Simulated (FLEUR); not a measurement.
A self-consistent single point of CdTe (R3m, 2 atoms in the cell) with FLEUR

Method: FLEUR with PBE, all-electron FLAPW (FLEUR), scalar-relativistic valence.

The input file:

Input of the input generator:

```
scf CdTe
&input film=f /
0.0000000000 6.1410807817 6.1410807817
6.1410807817 0.0000000000 6.1410807817
6.1410807817 6.1410807817 -0.0000000000
1.0
1.0 1.0 1.0

2
48 0.0044420000 0.0044420000 0.0044420000
52 0.2500000000 0.2500000000 0.2500000000

&comp jspins=1 /
&kpt div1=3 div2=3 div3=3 /
&end /
```

```xml
<?xml version="1.0" encoding="UTF-8" standalone="no"?>
<fleurInput fleurInputVersion="0.39">
   <comment>
      scf CdTe                                                                                            
   </comment>
   <calculationSetup>
      <cutoffs Kmax="4.1" Gmax="12.3" GmaxXC="12.3" numbands="0"/>
      <scfLoop itmax="80" minDistance="0.00001" maxIterBroyd="15" imix="Anderson" alpha="0.05" precondParam="0.0" spinf="2.0"/>
      <coreElectrons ctail="T" frcor="F" kcrel="0" coretail_lmax="0"/>
      <xcFunctional name="pbe" relativisticCorrections="F"/>
      <magnetism jspins="1"/>
      <soc l_soc="F" theta="0.0" phi="0.0" spav="F"/>
      <expertModes spex="0" secvar="F"/>
      <geometryOptimization l_f="T" forcealpha="1.0" forcemix="BFGS" epsdisp="0.00001" epsforce="0.00001"/>
      <ldaU l_linMix="F" mixParam="0.05" spinf="1.0"/>
   </calculationSetup>
   <cell>
      <bzIntegration valenceElectrons="34.0" mode="hist" fermiSmearingEnergy="0.00183747">
         <kPointListSelection listName="default-1"/>
         <!-- k-points included here -->
         <xi:include xmlns:xi="http://www.w3.org/2001/XInclude" href="kpts.xml"> </xi:include>
      </bzIntegration>
      <!-- symmetry operations included here -->
      <xi:include xmlns:xi="http://www.w3.org/2001/XInclude" href="sym.xml"> </xi:include>
      <bulkLattice scale="1.0">
         <bravaisMatrix>
            <row-1>    0.0000000000000000     6.1410807817000004     6.1410807817000004</row-1>
            <row-2>    6.1410807817000004     0.0000000000000000     6.1410807817000004</row-2>
            <row-3>    6.1410807817000004     6.1410807817000004     0.0000000000000000</row-3>
         </bravaisMatrix>
      </bulkLattice>
   </cell>
   <atomSpecies>
      <species name="Cadmium (Cd)" element="Cd" atomicNumber="48">
         <mtSphere radius="2.39" gridPoints="843" logIncrement="0.015"/>
         <atomicCutoffs lmax="10" lnonsphr="8"/>
         <electronConfig flipSpins="F">
            <coreConfig>(1s1/2) (2s1/2) (2p1/2) (2p3/2) (3s1/2) (3p1/2) (3p3/2) (4s1/2) (3d3/2) (3d5/2)</coreConfig>
            <valenceConfig>(4p1/2) (4p3/2) (5s1/2) (4d3/2) (4d5/2)</valenceConfig>
         </electronConfig>
         <energyParameters s="5" p="5" d="4" f="4"/>
         <lo type="SCLO" l="1" n="4" eDeriv="0"/>
         <lo type="HELO" l="2" n="5" eDeriv="0"/>
      </species>
      <species name="Tellurium (Te)" element="Te" atomicNumber="52">
         <mtSphere radius="2.39" gridPoints="843" logIncrement="0.015"/>
         <atomicCutoffs lmax="10" lnonsphr="8"/>
         <electronConfig flipSpins="F">
            <coreConfig>(1s1/2) (2s1/2) (2p1/2) (2p3/2) (3s1/2) (3p1/2) (3p3/2) (4s1/2) (3d3/2) (3d5/2) (4p1/2) (4p3/2)</coreConfig>
            <valenceConfig>(5s1/2) (4d3/2) (4d5/2) (5p1/2) (5p3/2)</valenceConfig>
            <stateOccupation state="(5p1/2)" spinUp="0.6666666666667" spinDown="0.6666666666667"/>
            <stateOccupation state="(5p3/2)" spinUp="1.3333333333333" spinDown="1.3333333333333"/>
         </electronConfig>
         <energyParameters s="5" p="5" d="5" f="4"/>
         <lo type="SCLO" l="2" n="4" eDeriv="0"/>
      </species>
   </atomSpecies>
   <atomGroups>
      <atomGroup species="Cadmium (Cd)">
         <relPos label="                   1">.0044420000 .0044420000 .0044420000</relPos>
         <force calculate="T" relaxXYZ="TTT"/>
      </atomGroup>
      <atomGroup species="Tellurium (Te)">
         <relPos label="                   2">1.000/4.000 1.000/4.000 1.000/4.000</relPos>
         <force calculate="T" relaxXYZ="TTT"/>
      </atomGroup>
   </atomGroups>
   <output dos="F" band="F" slice="F">
      <checks vchk="F" cdinf="F"/>
      <bandDOS minEnergy="-.5*Htr" maxEnergy="0.5*Htr" sigma="0.015" storeEVData="T"/>
      <vacuumDOS vacdos="F" integ="F" star="F" nstars="0" locx1="0.0" locy1="0.0" locx2="0.0" locy2="0.0" nstm="0" tworkf="0.0"/>
      <unfoldingBand unfoldBand="F" supercellX="1" supercellY="1" supercellZ="1"/>
      <plotting iplot="0" polar="F">
         <plot TwoD="T" vec1="  1.0  0.0  0.0" vec2="  0.0  1.0  0.0" vec3="  0.0  0.0  1.0" zero="  0.0  0.0  0.0" file="plot"/>
      </plotting>
      <chargeDensitySlicing numkpt="0" minEigenval="0.0" maxEigenval="0.0" nnne="0" pallst="F"/>
      <specialOutput eonly="F"/>
      <magneticCircularDichroism mcd="F" energyLo="-10.0" energyUp="0.0"/>
   </output>
  <!-- We include the file relax.xml here to enable relaxations (see documentation) -->
  <xi:include xmlns:xi="http://www.w3.org/2001/XInclude" href="relax.xml"> <xi:fallback/> </xi:include>
</fleurInput>
```

Output, abridged:

```
      Welcome to FLEUR        (www.flapw.de)
      MaX-Release 8.1          (www.max-centre.eu)

 ========== k-point set info ==========
 Selected k-point list: default-1
 k-point list type: mesh
 3 x 3 x 3
 Number of k points: 6

 ------------Calculation Setup---------------------------
           1           2           3           6
 Number of basis functions:          560
 Iteration:     1   Distance:       4.97061836 me/bohr^3
 Iteration:     2   Distance:       4.54023642 me/bohr^3
 Iteration:     3   Distance:       2.75277735 me/bohr^3
 Iteration:     4   Distance:       0.84920762 me/bohr^3
 Iteration:     5   Distance:       0.62846648 me/bohr^3
 Iteration:     6   Distance:       0.18014406 me/bohr^3
   [... 6 lines left out ...]
 Iteration:    13   Distance:       0.00016082 me/bohr^3
 Iteration:    14   Distance:       0.00002295 me/bohr^3
 Iteration:    15   Distance:       0.00001107 me/bohr^3
 Iteration:    16   Distance:       0.00001024 me/bohr^3
 Iteration:    17   Distance:       0.00000532 me/bohr^3
 Reset of history

 Run finished successfully
 Stop message:
   Structural relaxation: new displacements generated

[file out, last iteration]
             iter=     18
          p o t e n t i a l   g e n e r a t o r
[...]
          integral of pseudo charge density inside the slab=        0.000000   0.000000
     coulomb potential in the interstitial region:
          density-coulomb potential integrals
          total density-coulomb potenti   -20114.5527256870
          density-effective potential integrals for spin  1
          total density-effective poten   -2.0546475226E+04
          charge density-energy density integrals
          total charge density-energy d   -3.3097072859E+02
 Updated energy parameters for spin:           1
  Atom    1 5s branch from -3.60 to  1.43 htr. ; e_l =  0.0022
  Atom    1 5p branch from -2.15 to  2.15 htr. ; e_l =  0.1582
  Atom    1 4d branch from-14.16 to -0.01 htr. ; e_l = -0.1367
  Atom    1 4f branch from -9.99 to  2.17 htr. ; e_l =  0.4712
  Atom    1 4p branch from-21.78 to -2.15 htr. ; e_l(l -2.1752
  Atom    1-5d branch from  2.53 to  2.53 htr. ; e_l(l  2.5302
  Atom    2 5s branch from -5.67 to  0.57 htr. ; e_l = -0.2702
  Atom    2 5p branch from -3.83 to  1.31 htr. ; e_l = -0.0100
  Atom    2 5d branch from -1.13 to  2.59 htr. ; e_l =  0.2058
  Atom    2 4f branch from -9.99 to  1.62 htr. ; e_l =  0.3599
  Atom    2 4d branch from-20.19 to -1.13 htr. ; e_l(l -1.1595
[...]
 fermi energy and band-weighting factors:
at   0.33333   0.33333   0.33333   k-weight:    0.074074
   27 eigenvalues :
   -2.169001   -2.169001   -2.168992   -1.162555   -1.162258   -1.162258   -1.161912   -1.161912
   -0.241426   -0.148486   -0.148486   -0.141846   -0.141846   -0.138169    0.021746    0.133540
    0.133540    0.227780    0.347953    0.347953    0.385815    0.452033    0.481126    0.481126
    0.603205    0.659298    0.659298
   [... 2 blocks of this kind left out ...]

[...]
FERMIE:
          first approx. to ef    (T=0)  :   0.156826 htr   (energy of the highest occ. eigenvalue)
          number of occ. states  (T=0)  :        102
          first approx. to seigv (T=0)  : -26.069813 htr
          sum of weights of occ. states :  17.000000
          sum of semicore charge        :   0.000000 e
FERHIS:  Fermi-Energy by histogram:
          bandgap                     :   0.025507 htr
          charge neutrality (T=0)     :   0.000000    (zero if the highest occ. eigenvalue is "entirely" occupied)
     EF_NEWTON:  Adjust Fermi-Energy by Newton-Method.
               Number of iterations needed  :   3
               The error in the weight is   : -0.87229E-10
               The error in ef is           :  0.15846E-08 htr
     -->  new fermi energy            :   0.170216 htr
          valence charge              :  34.000000 e
          actual charge blw ef-8kt    :  33.851852 e
          actual charge blw ef+8kt    :  34.000000 e
          number of occ. states       :       103
          sum of the valence weights  :   17.000000
          entropy         :   0.001608 *kb htr/K =   0.00000 htr/K
          sum of val. single particle energies:       -26.0698104417 htr
 Direct bandgap for spin            1 :    2.5506879064644022E-002  Htr
 at k-point            6  with k-vector    0.0000000000000000        0.0000000000000000        0.0000000000000000
          valence density: spin= 1
[...]
     l-like charge
     atom     s        p        d        f        total
 -->  1    0.41801  6.27609  9.47833  0.00993   16.18435
 -->  2    1.32552  2.08805  9.96845  0.00636   13.39012
          total charge for spin  1=   34.000000
          interst. charge =       4.425529
          mt charge=             16.184347   13.390124
          total charge  =   34.000000
          z= 48.     r(1)=  0.782093E-05     dx= 0.015000     m.t.index= 843
               n    l     j    energy       weight
               1.   0.   0.5 -973.9331      2.0000
               2.   0.   0.5 -144.3076      2.0000
               2.   1.   0.5 -134.3194      2.0000
   [... 7 lines left out ...]
          atom type    1  (spin 1)
          kinetic energy=  0.568153653319E+04     sum of the eigenvalues= -0.334716594194E+04
          0.00073639  electrons lost from core.
          z= 52.     r(1)=  0.782093E-05     dx= 0.015000     m.t.index= 843
               n    l     j    energy       weight
               1.   0.   0.5-1161.1663      2.0000
               2.   0.   0.5 -177.6952      2.0000
               2.   1.   0.5 -166.4576      2.0000
   [... 9 lines left out ...]
          atom type    2  (spin 1)
          kinetic energy=  0.701993568128E+04     sum of the eigenvalues= -0.411770628266E+04
          0.00128587  electrons lost from core.
          total charge for spin  1=  100.000000
          interst. charge =       4.427547
          mt charge=             46.183613   49.388840
          total charge  =  100.000000
          zc=   100.000000     qfix=    1.000000
     t o t a l  e n e r g y
          sum of eigenvalues =             -7490.9420350352
          density-coulomb potential int   -20114.5527256870
          density-effective potential i   -20546.4752257365
          charge density-ex.-corr.energ     -330.9707285935
          el.-nucl. inter. diff. m.t.       6774.2014622291
          Madelung term for atom type:       -20.9172818159
          el.-nucl. inter. diff. m.t.       8234.8957595597
          Madelung term for atom type:       -30.2283492331
 ---->    total energy=                   -12392.9567535735 htr
 ---->    (input%tkb*entropy) TS=              0.0000029549 htr
 ---->    free energy=                    -12392.9567565284 htr
      extrapolation for T->0
 ---->    total electron energy=          -12392.9567550510 htr
 ***** TOTAL FORCES ON ATOMS *****
 TOTAL FORCE FOR ATOM TYPE=  1  X=  0.055   Y=  0.055   Z=  0.055
                       FX_TOT=-0.002830 FY_TOT=-0.002830 FZ_TOT=-0.002830
 TOTAL FORCE FOR ATOM TYPE=  2  X=  3.071   Y=  3.071   Z=  3.071
                       FX_TOT= 0.002831 FY_TOT= 0.002831 FZ_TOT= 0.002831
```

The run converged in 17 iterations. FLEUR gives forces in its relaxation mode, with a further iteration, so its stop message speaks of a relaxation.

The starting cell has typed, rounded lattice constants, without a prior relaxation at this level. Its lattice was rescaled by up to half a per cent. One atom was moved a little off its site on purpose. Spin-orbit coupling is off. Values depend on the basis (sphere radii, cutoffs, local orbitals), which need not be converged.
